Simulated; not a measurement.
A geometry from early in the relaxation of N on the 1x1 (100) surface of rock-salt TiC (cut with top plane C + Ti), one in a 1x1 cell, started at the site 'bridge C-Ti (span 2.2 Å)'.

Host crystal: rock-salt TiC, a metal or without a clear band gap (PBE).

```yaml
crystal:
  lattice:
    - [3.06391, 0.00000, 0.00000]
    - [0.00000, 3.06391, 0.00000]
    - [0.00000, 0.00000, 25.50000]
  atoms:
    - { symbol: C, position: [0.00000, 0.00000, 0.37102] }
    - { symbol: Ti, position: [0.50000, 0.50000, 0.37574] }
    - { symbol: C, position: [0.50000, 0.50000, 0.45751] }
    - { symbol: Ti, position: [0.00000, 0.00000, 0.45820] }
    - { symbol: C, position: [0.00000, 0.00000, 0.54249] }
    - { symbol: Ti, position: [0.50000, 0.50000, 0.54180] }
    - { symbol: C, position: [0.50000, 0.50000, 0.62898] }
    - { symbol: Ti, position: [0.00000, 0.00000, 0.62426] }
    - { symbol: N, position: [0.25000, 0.25000, 0.70663] }
```

Slab: 9 atoms, 6.6 Å thick at the start under the adsorbate (thin: gaps and levels are the slab's own); k 10x10x1, smearing 0.1 eV, dipole-corrected; one frame; symmetry of the start imposed; no spin, no spin-orbit, no U, no dispersion correction.

**Question.** Which of the free atoms feel forces over three tenths of the largest in PBE, and what are they? Held atoms (counted from 1): 1, 2, 3, 4.

**Answer.** 

```tsv
atom	Fx (eV/Å)	Fy	Fz
N9	0.47	0.47	-3.76
Ti8	0.18	0.18	3.31
```
